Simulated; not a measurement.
```
CELL_PARAMETERS angstrom
      3.53375     0.00000     0.00000
     -1.76687     3.06031     0.00000
      0.00000     0.00000    23.02759
ATOMIC_POSITIONS crystal
  Tl 0.00000 0.00000 0.99888
  Tl 0.33333 0.66667 0.12342
  Tl 0.66667 0.33333 0.24980
  Tl 0.00000 0.00000 0.37482
  Tl 0.33333 0.66667 0.50018
  Tl 0.66667 0.33333 0.62520
  Tl 0.00000 0.00000 0.75158
  Tl 0.33333 0.66667 0.87612
```

Level of theory: PBE (plane waves to 420 eV, PAW). Scalar-relativistic, without spin–orbit coupling; with elements this heavy it can move edges by tenths of an eV. Its k-point mesh 27×27×6, Fermi–Dirac width 0.1 eV.

Q: This stack holds a planar fault. Which, and at what energy?

A: 1 × intrinsic fault in 3C of Tl (in a parent form that need not be the stable one), layers hcccccch; about -45 mJ/m² each.
